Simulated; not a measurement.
The parent structure is Cd in the hcp (Mg type) structure (space group P6_3/mmc, No. 194; a = 3.0161 Å, c = 5.8191 Å).

Perturbation: a hydrostatic pressure of 30 GPa.

Levels (PAW): PBE (420 eV, scalar-relativistic without spin-orbit coupling); PBE+SOC (420 eV, spin-orbit coupling included).

The geometry is relaxed with PBE.

PBE pressure: 30.0 GPa

With PBE+SOC at the same geometry, the pressure drops by 0.2 GPa (30.0 GPa → 29.8 GPa).

Single points use the geometry relaxed with PBE. The spin-orbit shifts are approximate. Load acts through the strain it causes; cell and atoms are relaxed under it. Stability against distortions was not tested. No other phases were tried under pressure.
